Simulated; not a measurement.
A geometry from early in the relaxation of O on the 1x1 (110) surface of bcc Ta, one in a 2x1 cell, started at the site 'hollow Ta-Ta-Ta'.

```
CELL_PARAMETERS angstrom
      5.74873     0.00000     0.00000
     -0.95812     2.70998     0.00000
      0.00000     0.00000    26.50000
ATOMIC_POSITIONS crystal
  Ta 0.25000 0.50000 0.37116
  Ta 0.75000 0.50000 0.37116
  Ta 0.00000 0.00000 0.45545
  Ta 0.50000 0.00000 0.45545
  Ta 0.25096 0.50173 0.54450
  Ta 0.75003 0.49798 0.54416
  Ta 0.00365 0.00668 0.63381
  Ta 0.49315 0.99079 0.63172
  O  0.18964 0.62865 0.68415
```

Model: 9-atom slab, 6.8 Å thick at the start under the adsorbate (thin: gaps and levels are the slab's own), 5x10x1 mesh, Fermi-Dirac 0.1 eV, dipole correction, one frame; no symmetry held; no spin, no spin-orbit, no U, no dispersion correction.

Q: Which of the free atoms feel forces over three tenths of the largest in PBE, and what are they? Held atoms (counted from 1): 1, 2, 3, 4.

A: 

| atom | Fx (eV/Å) | Fy | Fz |
|---|---|---|---|
| O9 | 0.09 | 0.34 | -3.02 |
| Ta7 | 0.07 | 0.36 | 1.65 |
| Ta8 | -0.27 | -0.62 | 0.93 |
